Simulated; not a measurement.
Start from ZnS in the wurtzite structure (space group P6_3mc, No. 186; a = 3.7822 Å, c = 6.2077 Å). Axes: x lies along a and z along c of the hexagonal cell.

The values are results of PBEsol (PAW, no spin-orbit coupling), not measurements.

Modification: the cell is stretched by 0.60 % along x with no lateral relaxation, atoms relaxed at fixed cell.

**Question.** Predict the stress tensor and what it implies for the stiffness.

**Answer.** Stress of the strained cell less that of the base (GPa, compression positive):
```
  -0.75    0.00    0.00
   0.00   -0.35    0.00
   0.00    0.00   -0.28
```

Then −Δσ_ii/ε with ε = 0.0060 gives relaxed-ion elastic constants: C11 ≈ 124 GPa, C12 ≈ 58 GPa and C13 ≈ 46 GPa.

No phonon test of stability was made.
